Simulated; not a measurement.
**The (111) surface of alpha tin in its 1x1 cell, outermost plane spacing 0.96 Å in the ideal cut**

These are PBE (plane waves to 420 eV, PAW) values and carry that method's errors.

Set-up: 8 atoms, 12.5 Å thick at the start; mesh 9x9x1; 0.1 eV smearing; dipole correction on; all atoms relaxed; start symmetry kept, larger cells not searched; no spin, no spin-orbit, no U.

```json
{
 "surface energy (mean of both faces)": "0.64 J/m²",
 "surface_energy_before_relaxation": "0.64 J/m²",
 "work_function_of_the_top_face": "4.33 eV",
 "energy_released_by_relaxation": "0.007 eV",
 "cost": "around 3 core-minutes (rough)"
}
```
